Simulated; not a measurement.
Start from InSb in the zinc blende structure (space group F-43m, No. 216; a = 6.557 Å).

The other end (x = 1) is NbIn in the zinc blende structure (space group F-43m, No. 216; a hypothetical phase, not in the database extracts checked): 31.06 Å³/atom, gap zero; this end may not be an ambient phase.

Level of theory: r2SCAN (PAW, without spin-orbit coupling), earlier PAW set.

It is then changed as follows: Nb replaces 25.0 % of the Sb, ordered in a cell of 8 atoms (starting symmetry R3m) and fully relaxed.

Starting cell:

```yaml
crystal:
  lattice:
    - [-3.24588, 0.00000, -3.24588]
    - [-3.24588, 3.24588, 0.00000]
    - [6.49176, 9.73764, -9.73764]
  atoms:
    - { symbol: Sb, position: [0.93750, 0.93750, 0.18750] }
    - { symbol: Sb, position: [0.18750, 0.18750, 0.43750] }
    - { symbol: Nb, position: [0.43750, 0.43750, 0.68750] }
    - { symbol: Sb, position: [0.68750, 0.68750, 0.93750] }
    - { symbol: In, position: [0.00000, 0.00000, 0.00000] }
    - { symbol: In, position: [0.25000, 0.25000, 0.25000] }
    - { symbol: In, position: [0.50000, 0.50000, 0.50000] }
    - { symbol: In, position: [0.75000, 0.75000, 0.75000] }
```

What does the calculation give for the mean first-shell distances after the change?

The mean first-shell distances comes out as Sb–In 2.832 Å (end compound 2.839 Å), Nb–In 2.817 Å (end compound 2.722 Å).

Estimate the effect on the deviation of the volume from the linear.

The deviation of the volume from the linear (Vegard-type) interpolation comes out as +1.8 %.

Estimate the effect on the gap character.

The gap character (in this cell's own zone, which can be folded) is indirect, T → H₂.

Each cell is one ordered arrangement of few atoms, which overstates ordering effects compared with a random alloy. Spin-orbit coupling, missing from the scalar runs, can matter with Sb. No phonon test of stability was made. The final runs are not spin-polarised. NbIn has a high density of states at the Fermi level and may be magnetic at this level. Gaps under 0.05 eV, about the width of the smearing, are given as zero. A zero or small gap of NbIn4Sb3 and InSb can be the functional's error rather than a property of the material. Labels are those of the standard path for the cell's own space group.
